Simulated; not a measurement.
The parent structure is a 12-atom supercell of GeO2 in the rutile structure (space group P4_2/mnm, No. 136) at its relaxed geometry.

```
GeO2
1.0
    4.41054     0.00000    -2.87016
    0.00000     4.41054    -2.87016
    0.00000     4.41054     2.87016
Ge O
4 8
Cartesian
  0.00000   0.00000   0.00000
  0.00000   4.41054   0.00000
  2.20527   6.61581  -1.43508
  2.20527   2.20527  -1.43508
  1.34962   1.34962   0.00000
  1.34962   5.76016   0.00000
  3.55489   5.26618  -1.43508
  3.55489   5.26618  -4.30523
  0.85565   3.55489   1.43508
  0.85565   3.55489  -1.43508
  3.06092   3.06092   0.00000
  3.06092   3.06092  -2.87016
```

The values are results of r2SCAN, PAW, 500 eV (without spin-orbit coupling), not measurements.

Before the change:

- Pressure = 0.0 GPa

One thing is altered: a neutral Se on a O site, atoms relaxed at fixed cell, starting from a slightly rattled geometry.

Estimate the effect on the largest displacement of a host atom from its site in the perfect cell, pressure and shift of the substituted atom off its lattice site.

The largest displacement of a host atom from its site in the perfect cell comes out as 0.31 Å; the pressure goes from zero to 40.8 GPa; the shift of the substituted atom off its lattice site is 0.70 Å.

Other magnetic orders, which the real material may have, were not ruled out. In so small a cell the defect repeats every few ångströms: this is an ordered compound, not a dilute defect. Seeded moments were not kept for Se on a O site. The defect cell is spin-polarised and ends with 0.0 μB.
